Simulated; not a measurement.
## LiCl: response to strain

Take LiCl in the rock salt structure (space group Fm-3m, No. 225; a = 5.064 Å) as the base. Axes: x, y, z lie along the cube axes.

Strains are applied to the cell and any free atomic positions relax.

Level of theory: PBEsol/PAW, no SOC.

Notes on the quantities. pressure: mean of the normal stresses, compression positive; energy relative to the base: free energy F.

```json
[
 {"change": "base", "band gap": "6.35 eV", "pressure": "0.00 GPa", "energy relative to the base": "0 meV/atom"},
 {"change": "tensor shear ε_xy = +0.57 %", "band gap": "6.31 eV", "pressure": "0.00 GPa", "energy relative to the base": "+0.2 meV/atom"},
 {"change": "tensor shear ε_xy = +0.29 %", "band gap": "6.33 eV", "pressure": "0.00 GPa", "energy relative to the base": "0.0 meV/atom"},
 {"change": "tensor shear ε_xy = +1.14 %", "band gap": "6.27 eV", "pressure": "0.01 GPa", "energy relative to the base": "…"},
 {"change": "tensor shear ε_xy = +2.00 %", "band gap": "6.21 eV", "pressure": "0.03 GPa", "energy relative to the base": "…"},
 {"change": "tensor shear ε_xy = +1.43 %", "band gap": "6.25 eV", "pressure": "0.02 GPa", "energy relative to the base": "+1.1 meV/atom"},
 {"change": "tensor shear ε_xy = +0.86 %", "band gap": "6.29 eV", "pressure": "0.01 GPa", "energy relative to the base": "+0.4 meV/atom"},
 {"change": "tensor shear ε_xy = +1.71 %", "band gap": "6.23 eV", "pressure": "0.02 GPa", "energy relative to the base": "+1.5 meV/atom"}
]
```

Question: Some entries are withheld; estimate them.

Answer: 
- tensor shear ε_xy = +1.14 %, energy relative to the base: +0.7 meV/atom
- tensor shear ε_xy = +2.00 %, energy relative to the base: +2.1 meV/atom

Stability against distortions was not tested.
